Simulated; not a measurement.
**Response to strain in PbO2**

The parent structure is PbO2 in the rutile structure (space group P4_2/mnm, No. 136; a = 4.998 Å, c = 3.411 Å).

Strains are applied to the cell and any free atomic positions relax.

All numbers come from PBEsol/PAW, without spin-orbit coupling.

Notes on the quantities. energy relative to the base: free energy F.

```json
[
 {"isotropic strain (%)": "0", "energy relative to the base (meV/atom)": "0.0"},
 {"isotropic strain (%)": "0.6", "energy relative to the base (meV/atom)": "?"},
 {"isotropic strain (%)": "1.2", "energy relative to the base (meV/atom)": "7.5"},
 {"isotropic strain (%)": "1.8", "energy relative to the base (meV/atom)": "16.5"},
 {"isotropic strain (%)": "2.4", "energy relative to the base (meV/atom)": "28.5"},
 {"isotropic strain (%)": "3", "energy relative to the base (meV/atom)": "43.3"}
]
```

Task: Fit ΔE = Aε² + Bε³ (ε in %) to the rows shown and predict the withheld row.

Result: Least squares on the printed values gives A = 5.50 and B = -0.23 meV/atom (largest residual 0.0 meV/atom); this predicts 1.9 meV/atom, and the run gives 1.9 meV/atom, in agreement.

The mesh was chosen for an insulator and is coarse for the gapless case. No phonon test of stability was made. All final runs are without spin polarisation.
